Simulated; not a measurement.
# PbTiO3: electrons 1.0×10^22 cm⁻³

Consider PbTiO3 (space group P4mm, No. 99; a = 3.842 Å, c = 4.487 Å).

It is then changed as follows: electron doping at 1.0×10^22 cm⁻³ (0.662 per cell), with a uniform compensating background at fixed cell and a 300 K Fermi–Dirac width.

Computed with an electronic-structure code, r2SCAN, PAW, cutoff 500 eV, no spin-orbit coupling. k-mesh 12×12×11 (Γ-centred); smearing 0.0259 eV (Fermi–Dirac).

```json
[
 {"quantity": "gap between the host's bands", "base": "2.15 eV", "changed": "2.81 eV", "shift": "+0.66 eV"},
 {"quantity": "gap character", "base": "indirect, X → Z", "changed": "indirect, X → Z", "shift": "–"},
 {"quantity": "valley order (the lowest conduction-band minima on the path, energy above the VBM, named in the base's zone)", "base": "–", "changed": "Z (0, 0, 1/2) 2.81 eV; X (0, 1/2, 0) 3.30 eV; M (1/2, 1/2, 0) 3.50 eV", "shift": "–"},
 {"quantity": "Fermi level relative to the doped band's edge (positive inside the band; to 0.05 eV)", "base": "–", "changed": "+0.65 eV", "shift": "–"}
]
```

Final structure:

```yaml
crystal:
  lattice:
    - [3.84192, 0.00000, 0.00000]
    - [0.00000, 3.84192, 0.00000]
    - [0.00000, 0.00000, 4.48707]
  atoms:
    - { symbol: Ti, position: [0.50000, 0.50000, 0.47458] }
    - { symbol: Pb, position: [0.00000, 0.00000, 0.02824] }
    - { symbol: O, position: [0.50000, 0.50000, 0.87336] }
    - { symbol: O, position: [0.50000, 0.00000, 0.36491] }
    - { symbol: O, position: [0.00000, 0.50000, 0.36491] }
```
Cell charge -0.662306.

Carriers are added with a uniform compensating background; total energy and stress of such cells depend on the potential's zero and are not compared; many-body gap narrowing is missing at this level. With Pb present, leaving out spin-orbit coupling can change the band edges. No phonon test of stability was made. All final runs are without spin polarisation.
